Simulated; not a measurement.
CsSnI3: pressure series

The parent structure is CsSnI3 in the cubic perovskite structure (space group Pm-3m, No. 221; a = 6.271 Å).

Cell and atoms are relaxed at each pressure.

The values are results of an electronic-structure code, PBE, PAW, cutoff 420 eV, no spin-orbit coupling, not measurements.

| pressure (GPa) | volume per atom (Å³/atom) |
|---|---|
| -2 | 61.377 |
| 0 | 49.330 |
| 0.3 | 48.747 |
| 0.7 | 47.640 |
| 1.5 | 45.798 |
| 3 | ? |
| 5 | 40.517 |
| 7.5 | 38.115 |
| 10 | 36.261 |

### Question
Fit the third-order Birch–Murnaghan form P(V) = (3B₀/2)[(V₀/V)^(7/3) − (V₀/V)^(5/3)]·[1 + (3/4)(B₀′ − 4)((V₀/V)^(2/3) − 1)] (squares taken in P) to the rows shown and predict the withheld row.

### Answer
Least squares on the printed values gives V₀ = 49.601 Å³/atom, B₀ = 15.4 GPa, B₀′ = 4.6; this predicts 43.099 Å³/atom, and the run gives 43.115 Å³/atom, 0.016 higher.

A case with no gap was solved on a k-mesh chosen for an insulator, which is coarse for it. Load acts through the strain it causes; cell and atoms are relaxed under it. No phonon test of stability was made. No other phases were tried under pressure. All final runs are without spin polarisation. Many cubic perovskites are stable only at high temperature; tilts and polar distortions were not tested.
